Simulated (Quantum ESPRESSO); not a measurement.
**Quantum ESPRESSO run on WO2F (Cc, 8 atoms in the cell): self-consistent single point**

Method of the run: LDA (PZ), GBRV 1.5 ultrasoft (LDA) pseudopotentials (plane waves; Quantum ESPRESSO).

Input:

```fortran
&CONTROL
   calculation = 'scf'
   prefix = 'scf'
   outdir = './out'
   pseudo_dir = './'
   tprnfor = .true.
   tstress = .true.
/
&SYSTEM
   ibrav = 0
   nat = 8
   ntyp = 3
   ecutwfc = 40
   ecutrho = 320
   occupations = 'smearing'
   smearing = 'methfessel-paxton'
   degauss = 0.0073499
   nspin = 2
   starting_magnetization(1) = 0.071
/
&ELECTRONS
   conv_thr = 1.0d-9
   mixing_beta = 0.4
/
ATOMIC_SPECIES
W    183.8400  w_lda_v1.2.uspp.F.UPF
O     15.9990  o_lda_v1.2.uspp.F.UPF
F     18.9984  f_lda_v1.4.uspp.F.UPF
ATOMIC_POSITIONS {angstrom}
W     2.11781720    1.52017904    3.80545099
W     3.79268670   -1.52017904    1.54696949
O     0.65818416    1.21369888    2.69671725
O     2.33305366   -1.21369888    0.43823575
O    -1.78876308    0.07723939    2.71695324
O    -0.11389358   -0.07723939    0.45847174
F     3.10668640    0.07525748    2.68917392
F     4.78155590   -0.07525748    0.43069242
K_POINTS {automatic}
5 5 5  0 0 0
CELL_PARAMETERS {angstrom}
   4.68708400    -2.75265100     0.00000000
   4.68708400     2.75265100     0.00000000
  -3.34973900     0.00000000     4.51696300
```

Log, with long lists cut:

```
     Message from routine setup:
     using ibrav=0 with symmetry is DISCOURAGED, use correct ibrav instead
     G-vector sticks info
     --------------------
     sticks:   dense  smooth     PW     G-vecs:    dense   smooth      PW
     Sum        2351    1167    353                76109    26913    4403

     bravais-lattice index     =            0
     lattice parameter (alat)  =      10.2718  a.u.
     unit-cell volume          =     786.5512 (a.u.)^3
     number of atoms/cell      =            8
     number of atomic types    =            3
     number of electrons       =        66.00
     number of Kohn-Sham states=           40
     kinetic-energy cutoff     =      40.0000  Ry
     charge density cutoff     =     320.0000  Ry
     scf convergence threshold =      1.0E-09
     mixing beta               =       0.4000
     number of iterations used =            8  plain     mixing
     Exchange-correlation=  SLA  PZ   NOGX NOGC
                           (   1   1   0   0   0   0   0)

     crystal axes: (cart. coord. in units of alat)
               a(1) = (   0.862292  -0.506411   0.000000 )
               a(2) = (   0.862292   0.506411   0.000000 )
               a(3) = (  -0.616258   0.000000   0.830995 )

     reciprocal axes: (cart. coord. in units 2 pi/alat)
               b(1) = (  0.579850 -0.987341  0.430011 )
               b(2) = (  0.579850  0.987341  0.430011 )
               b(3) = ( -0.000000  0.000000  1.203377 )

     ./w_lda_v1.2.uspp.F.UPF
     Pseudo is Ultrasoft + core correction, Zval = 14.0
     Using radial grid of  923 points,  8 beta functions with:
     Q(r) pseudized with  6 coefficients,  rinner =    1.350   1.350   1.350
                                                       1.350   1.350   1.350
                                                       1.350

     ./o_lda_v1.2.uspp.F.UPF
     Pseudo is Ultrasoft + core correction, Zval =  6.0
   [... lines left out ...]
         2        W      tau(   2) = (   0.6977483  -0.2796704   0.2845991  )
         3        O      tau(   3) = (   0.1210875   0.2232866   0.4961205  )
         4        O      tau(   4) = (   0.4292166  -0.2232866   0.0806231  )
         5        O      tau(   5) = (  -0.3290824   0.0142099   0.4998434  )
         6        O      tau(   6) = (  -0.0209532  -0.0142099   0.0843460  )
         7        F      tau(   7) = (   0.5715434   0.0138453   0.4947328  )
         8        F      tau(   8) = (   0.8796725  -0.0138453   0.0792354  )

     number of k points=    39  Methfessel-Paxton smearing, width (Ry)=  0.0073
                       cart. coord. in units 2pi/alat
        k(    1) = (   0.0000000   0.0000000   0.0000000), wk =   0.0080000
        k(    2) = (   0.0000000   0.0000000   0.2406754), wk =   0.0160000
        k(    3) = (   0.0000000   0.0000000   0.4813508), wk =   0.0160000
   [... 36 lines left out ...]

     Dense  grid:    76109 G-vectors     FFT dimensions: (  60,  60,  64)

     Smooth grid:    26913 G-vectors     FFT dimensions: (  45,  45,  48)

     Initial potential from superposition of free atoms

     starting charge      65.7994, renormalised to      66.0000

     negative rho (up, down):  6.607E-02 5.723E-02
     Self-consistent Calculation

     iteration #  1     ecut=    40.00 Ry     beta= 0.40
     Davidson diagonalization with overlap
     ethr =  1.00E-02,  avg # of iterations =  2.0

     negative rho (up, down):  6.448E-02 5.866E-02

     total energy              =    -544.40667198 Ry
     estimated scf accuracy    <       2.39036825 Ry

     total magnetization       =     0.41 Bohr mag/cell
     absolute magnetization    =     0.50 Bohr mag/cell

     iteration #  2     ecut=    40.00 Ry     beta= 0.40
     Davidson diagonalization with overlap
     ethr =  3.62E-03,  avg # of iterations =  2.6

     negative rho (up, down):  6.491E-02 6.035E-02

     total energy              =    -545.03358247 Ry
     estimated scf accuracy    <       0.65902223 Ry

     total magnetization       =     0.19 Bohr mag/cell
     absolute magnetization    =     0.35 Bohr mag/cell

     iteration #  3     ecut=    40.00 Ry     beta= 0.40
     Davidson diagonalization with overlap
     ethr =  9.99E-04,  avg # of iterations =  2.0

   [... lines left out ...]
     ethr =  3.42E-11,  avg # of iterations =  3.1

     negative rho (up, down):  6.337E-02 6.337E-02

     total energy              =    -545.15827747 Ry
     estimated scf accuracy    <          4.6E-09 Ry

     total magnetization       =     0.00 Bohr mag/cell
     absolute magnetization    =     0.00 Bohr mag/cell

     iteration # 13     ecut=    40.00 Ry     beta= 0.40
     Davidson diagonalization with overlap
     ethr =  6.94E-12,  avg # of iterations =  2.4

     negative rho (up, down):  6.337E-02 6.337E-02

     Magnetic moment per site  (integrated on atomic sphere of radius R)
     atom   1 (R=0.141)  charge=  8.1061  magn=  0.0000
     atom   2 (R=0.141)  charge=  8.1061  magn=  0.0000
     atom   3 (R=0.141)  charge=  5.1843  magn= -0.0000
     atom   4 (R=0.141)  charge=  5.1843  magn= -0.0000
     atom   5 (R=0.141)  charge=  5.1833  magn= -0.0000
     atom   6 (R=0.141)  charge=  5.1833  magn= -0.0000
     atom   7 (R=0.158)  charge=  6.6553  magn=  0.0000
     atom   8 (R=0.158)  charge=  6.6553  magn=  0.0000
     End of self-consistent calculation

 ------ SPIN UP ------------

          k = 0.0000 0.0000 0.0000 (  3387 PWs)   bands (ev):

   -68.7908 -68.7908 -33.1430 -33.1110 -33.1056 -33.0724 -33.0426 -33.0239
   -17.5345 -17.3438 -12.5480 -11.9880 -11.9181 -10.8071  -2.2211  -2.1832
    -1.6107  -0.6071  -0.4700  -0.4413   0.7923   1.0557   1.5250   1.7944
     2.0809   2.1904   3.1897   3.4434   3.5856   3.8584   4.3078   4.4339
     6.1952   6.2915   6.3401   9.4953   9.8909  10.2437  10.8199  10.8439

          k = 0.0000 0.0000 0.2407 (  3366 PWs)   bands (ev):

   -68.7907 -68.7907 -33.1371 -33.1074 -33.0988 -33.0773 -33.0467 -33.0299
   -17.5082 -17.3538 -12.4471 -11.9718 -11.9676 -10.9992  -1.9595  -1.9391
    -1.2277  -0.4598  -0.2856  -0.2547   0.5236   0.7543   1.3540   1.4847
     1.9144   2.2178   2.6822   3.1677   3.2703   3.4676   4.1560   4.2505
     6.7355   6.9275   6.9565   9.7239  10.1393  10.1870  10.5860  10.7921

   [... 37 blocks of this kind left out ...]

 ------ SPIN DOWN ----------

          k = 0.0000 0.0000 0.0000 (  3387 PWs)   bands (ev):

   -68.7908 -68.7908 -33.1430 -33.1110 -33.1056 -33.0724 -33.0427 -33.0239
   -17.5345 -17.3438 -12.5480 -11.9881 -11.9182 -10.8071  -2.2211  -2.1832
    -1.6107  -0.6070  -0.4699  -0.4413   0.7923   1.0557   1.5250   1.7944
     2.0809   2.1904   3.1897   3.4434   3.5855   3.8584   4.3077   4.4339
     6.1952   6.2914   6.3400   9.4953   9.8909  10.2436  10.8199  10.8440

          k = 0.0000 0.0000 0.2407 (  3366 PWs)   bands (ev):

   -68.7908 -68.7907 -33.1371 -33.1075 -33.0989 -33.0773 -33.0467 -33.0300
   -17.5082 -17.3538 -12.4471 -11.9718 -11.9676 -10.9992  -1.9595  -1.9391
    -1.2277  -0.4598  -0.2856  -0.2547   0.5236   0.7543   1.3540   1.4847
     1.9144   2.2178   2.6822   3.1677   3.2703   3.4676   4.1559   4.2504
     6.7355   6.9275   6.9564   9.7239  10.1393  10.1870  10.5860  10.7921

   [... 37 blocks of this kind left out ...]

     the Fermi energy is     7.3239 ev

!    total energy              =    -545.15827747 Ry
     estimated scf accuracy    <          2.4E-10 Ry
     smearing contrib. (-TS)   =       0.00017256 Ry
   [... lines left out ...]
     ewald contribution        =    -299.49659932 Ry

     total magnetization       =    -0.00 Bohr mag/cell
     absolute magnetization    =     0.00 Bohr mag/cell

     convergence has been achieved in  13 iterations

     negative rho (up, down):  6.337E-02 6.337E-02

     Forces acting on atoms (cartesian axes, Ry/au):

     atom    1 type  1   force =     0.02258911    0.02813697    0.02165939
     atom    2 type  1   force =     0.02258911   -0.02813697    0.02165939
     atom    3 type  2   force =    -0.01639530    0.01671601   -0.01070635
     atom    4 type  2   force =    -0.01639530   -0.01671601   -0.01070635
     atom    5 type  2   force =    -0.00719147   -0.00798699   -0.01131496
     atom    6 type  2   force =    -0.00719147    0.00798699   -0.01131496
     atom    7 type  3   force =     0.00099766   -0.00220410    0.00036191
     atom    8 type  3   force =     0.00099766    0.00220410    0.00036191

     Total force =     0.073259     Total SCF correction =     0.000019

     negative rho (up, down):  6.337E-02 6.337E-02
          total   stress  (Ry/bohr**3)                   (kbar)     P=      -78.81
  -0.00045689   0.00000000   0.00016810          -67.21        0.00       24.73
   0.00000000  -0.00057561   0.00000000            0.00      -84.67        0.00
   0.00016810   0.00000000  -0.00057478           24.73        0.00      -84.55

   JOB DONE.
```

The run converged in 13 iterations.

The starting cell comes from a database of computed structures (which also holds hypothetical and non-ambient phases and stackings), without a prior relaxation at this level. Its lattice was rescaled by a random factor within 2.5 % of one. The starting moments vanished: the run ended non-magnetic. With a pressure of about -8 GPa the cell is away from its equilibrium volume at this level. Forces in this geometry exceed 1 eV/Å.

Cost on one core of a shared machine: roughly 6 min.
